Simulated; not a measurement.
The reference is MgSe in the rock salt structure (space group Fm-3m, No. 225; a = 5.3913 Å). Axes: x, y, z lie along the cube axes.

Level of theory: LDA (PAW; 420 eV plane waves; scalar-relativistic without spin-orbit coupling).

Base values:

* **Smallest direct gap**: 2.60 eV

Modification: biaxial strain +1.67 %, plane normal [111], relaxed out of plane (Cartesian); in-plane vectors clamped, the third vector and the atoms free.

How does this affect the smallest direct gap?

The smallest direct gap shrinks by 0.34 eV, from 2.60 eV to 2.26 eV.

Estimate the effect on the ratio −ε⊥/ε∥.

The ratio −ε⊥/ε∥ is 0.59.

Estimate the effect on the in-plane stress.

The mean in-plane stress (compression positive) amounts to -2.3 GPa.

Gaps are Kohn–Sham eigenvalue differences; semilocal functionals usually give less than the measured gap. Stability against distortions was not tested.
